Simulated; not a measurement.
## Na2Te: energy against volume

Na2Te (antifluorite, Fm-3m, 31.705 Å³/atom and stress up to 0.01 GPa in the relaxed cell, cube axes along x, y and z) under an equal strain ε along all three axes. PBEsol in a plane-wave DFT program (PAW, default set), 420 eV, 8×8×8 Γ-centred mesh, Fermi-Dirac smearing 0.05 eV; ions are relaxed, or left where forces stay under 0.02 eV/Å, within the symmetry of each cell.

Here V stands for volume and E for E less E0.

| volume (Å³/atom) | E less E0 (meV/atom) | pressure (GPa) |
|---|---|---|
| 29.8401 | 7.79 | 1.40 |
| 30.2991 | 4.32 | 1.02 |
| 30.7629 | 1.90 | 0.66 |
| 31.2314 | 0.48 | 0.32 |
| 31.7046 | 0.00 | 0.01 |
| 32.1825 | 0.42 | -0.29 |
| 32.6652 | 1.70 | -0.56 |
| 33.1528 | 3.80 | -0.81 |
| 33.6451 | 6.67 | -1.05 |
| 34.6444 | ? | ? |

### Question
Using the third-order Birch-Murnaghan form, a cubic in V^(-2/3), estimate the missing E at V = 34.6444 from the other rows, showing the fit.

### Answer
With u = V^(-2/3) - 0.0999, the rows have u = 0.0040441, 0.0029917, 0.0019549, 0.0009337, -0.0000721, -0.0010629, -0.0020390, -0.0030009, -0.0039484. Least squares gives E = 0.002 + 85.1·u + 452114·u² + 725508·u³. Residuals (row less fit): 0.002, -0.003, -0.002, 0.004, 0.002, -0.001, -0.002, 0.002, 0.000; standard error 0.003 (degrees of freedom: 5). Its minimum lies at u = -0.0000941, so V0 = (0.0998059)^(-3/2) = 31.72. There d²E/du² = 903800 and d³E/du³ = 4353000, so B0 = (4/9) × 31.72^(-7/3) × 903800 × 0.160218 = 20.2 GPa (the last factor turns the table's units into GPa), and B0' = 4 + (2/3) × 0.0998059 × (4353000)/903800 = 4.3. B0' rests on the cubic coefficient alone and has a standard error under 0.1 from these residuals. At the withheld row, u = -0.0058025, so E = 0.002 + 85.1 × (-0.0058025) + 452114 × (-0.0058025)² + 725508 × (-0.0058025)³ = 14.589 meV/atom. The calculation gives 14.59 meV/atom, which the fit meets to the printed digits. The row lies outside the fitted rows, so this is an extrapolation. The scatter of the fitted rows lies at the last printed digit.

The start is a measured cell from the literature; how it stands against other phases or cation orders wasn't checked. Spin-orbit coupling is left out, which can shift these values for the heavy elements here. Other structures, which can take over under pressure, weren't tried. The same form fitted to the pressure column gives B0' = 4.3; series where the two differ by over 0.4 aren't shown. Rows are the converged runs of the series near zero and its far end, less any whose ions stayed unrelaxed beside relaxed ones; series whose fitted rows scatter by over a few per cent of the range, as at a crossing or softening among them, aren't shown in this form.
